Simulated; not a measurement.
**Pb-slab (1×1) on GaS (1×1), started at parallel, shifted by (2/3,1/3) (facing Pb atop S, held by symmetry; layers strained to one cell); the local minimum reached from a spacing of 2.9 Å, and another start can end elsewhere**

Computed with PBE+D3(BJ) (plane waves to 420 eV, PAW). No spin–orbit coupling; with elements this heavy it can move edges by tenths of an eV. Its k-point mesh 15×15×1, Fermi–Dirac width 0.05 eV. A dipole correction is on.

gap between facing atomic planes: 3.47 Å
step of the vacuum level across the stack (top less bottom): -0.12 eV
in-plane strain of Pb-slab against the same thin slab relaxed alone: +3.5 %
interaction energy of the frozen layers: -20.0 meV/Å²
interaction energy without the D3 term at this geometry: +1.4 meV/Å²
work functions of the lower and upper faces: 4.03 and 3.91 eV
electron and hole barriers of GaS, by shifting the isolated sheet's edges rigidly with the potential inside it: 0.28 and 2.27 eV
work function of the free Pb-slab face: 3.86 eV
electron barrier by the Schottky–Mott rule, from the layers frozen as in the stack: 0.11 eV

```xyz
8
Lattice="3.5913 0.0000 0.0000 -1.7957 3.1102 0.0000 0.0000 0.0000 34.1310" Properties=species:S:1:pos:R:3 pbc="T T T"
S      1.7957     1.0367     8.7713
Ga     0.0000     2.0735     9.8630
Ga     0.0000     2.0735    12.3115
S      1.7957     1.0367    13.4121
Pb     1.7957     1.0367    16.8830
Pb     0.0000     0.0000    19.6547
Pb     0.0000     2.0735    22.4819
Pb     1.7957     1.0367    25.2443
```
